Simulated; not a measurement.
# AlCl₃ (C2/m, No. 12)

These are PBE (PAW) values and carry that method's errors.

Settings: plane-wave cutoff 500 eV, scalar-relativistic PAW data made under PBE.

Cell (relaxed at this level):

```yaml
crystal:
  lattice:
    - [5.22099, 3.01451, -0.00399]
    - [5.22099, -3.01451, 0.00399]
    - [0.00000, -1.95490, -6.73977]
  atoms:
    - { symbol: Al, position: [0.83335, 0.83335, 0.00000] }
    - { symbol: Al, position: [0.16665, 0.16665, 0.00000] }
    - { symbol: Cl, position: [0.79908, 0.20092, 0.80153] }
    - { symbol: Cl, position: [0.20092, 0.79908, 0.19847] }
    - { symbol: Cl, position: [0.43595, 0.92720, 0.80155] }
    - { symbol: Cl, position: [0.92720, 0.43595, 0.19845] }
    - { symbol: Cl, position: [0.56405, 0.07280, 0.19845] }
    - { symbol: Cl, position: [0.07280, 0.56405, 0.80155] }
```

| Item | Result |
|---|---|
| equilibrium volume per atom | 26.53 Å³/atom |

Note: the cell comes from a level without a dispersion term, which matters for the spacing of layers, chains or molecules; the volume lies 20 % above that of the published cell; the cell has widely spaced layers and the level no dispersion term, so their spacing and the moduli can rest on weak binding.

Computed values are for the static lattice.

Cost on a shared machine: about 4 core-minutes (a rough figure).
